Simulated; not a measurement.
A geometry from early in the relaxation of a constructed model of the (110) surface of bcc W, a layer of Nb in place of the second plane (bottom of the slab: a bare face, its two planes held).

```yaml
crystal:
  lattice:
    - [2.75768, 0.00000, 0.00000]
    - [-0.91923, 2.59996, 0.00000]
    - [0.00000, 0.00000, 27.50000]
  atoms:
    - { symbol: W, position: [0.50000, 0.50000, 0.29487] }
    - { symbol: W, position: [0.00000, 0.00000, 0.37675] }
    - { symbol: W, position: [0.50000, 0.50000, 0.45862] }
    - { symbol: W, position: [0.00000, 0.00000, 0.54050] }
    - { symbol: Nb, position: [0.50000, 0.50000, 0.62282] }
    - { symbol: W, position: [0.00000, 0.00000, 0.70513] }
```

Set-up: 6 atoms, 11.3 Å thick at the start with caps and adatoms (thin: gaps and levels are the slab's own); mesh 14x14x1; 0.1 eV smearing; dipole correction on; one frame; held to the start's symmetry, so lower structures may exist; no spin, no spin-orbit, no U.

**Question.** Which of the free atoms feel forces over three tenths of the largest in PBE, and what are they? Held atoms (counted from 1): 1, 2.

**Answer.** 

```csv
atom,Fx (eV/Å),Fy,Fz
W4,0.00,0.00,-0.74
Nb5,0.00,0.00,0.57
```
